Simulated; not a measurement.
Defect calculation: V_Ga+V_O in metastable alpha Ga2O3

The numbers are results of PBE, PAW (plane waves to 420 eV), not measurements. A 2×2×1 supercell of 120 sites was used; the energies come from a 2×2×2 Γ-centred sampling of its zone. Sites at the start: the Ga site; O 2.10 Å away. Energies of charged states are corrected for periodic images (point charge plus alignment at distant sites). Dielectric constants: PBE linear response of the host. Host gap at this level: 2.40 eV. A cell of this size leaves errors of a few tenths of an eV. The semilocal functional narrows the gap, so deep levels can fall outside it. Spin–orbit coupling is left out. Each state is the lowest found from its start.

Formation energies E_f are given with the Fermi level at the valence-band maximum. Chemical conditions: Ga-rich (Δμ(Ga) = 0.00 eV, Δμ(O) = -2.99 eV; only phases computed here count, gases as isolated molecules at 0 K); O-rich (Δμ(Ga) = -4.48 eV, Δμ(O) = 0.00 eV; only phases computed here count, gases as isolated molecules at 0 K). Reference phases: Ga: alpha gallium, O: O2 molecule in a box.

```csv
charge,moment (μB),point group,largest move off a lattice site (Å),image correction with alignment (eV),"E_f, Ga-rich (eV)","E_f, O-rich (eV)",above the lowest spin state (eV)
+1,2.0,C1,0.30,-0.22,5.36,3.86,0.00
+1†,not spin-polarised,–,0.30,-0.23,–,–,0.25
0,1.0,C1,0.31,0.00,5.58,4.09,0.00
0,1.0,C1,0.31,0.00,5.58,4.09,0.00
−1,not spin-polarised,C1,0.33,0.40,6.18,4.69,0.00
−1,0.0,C1,0.33,0.40,6.18,4.69,0.00
```

† A higher spin state that isn't settled.

Point groups are those of the whole cell at tolerances of 0.03 and 0.1 Å ("near" where only the looser one holds); none is given for unsettled states.

Starting moments that weren't kept: charge 0 began with 3 μB and ended with 1.0; charge −1 began with 2 μB and ended with 0.0.

Transition levels above the valence-band maximum: ε(+1/0) = 0.23 eV; ε(0/−1) = 0.60 eV. On the lower envelope of the bound states, inside the gap: (+1/0) at 0.23 eV; (0/−1) at 0.60 eV.

Flagged in the runs: a host whose relaxation on this sampling wasn't shown to rest.

All states together cost about 10 core-hours (a rough figure).
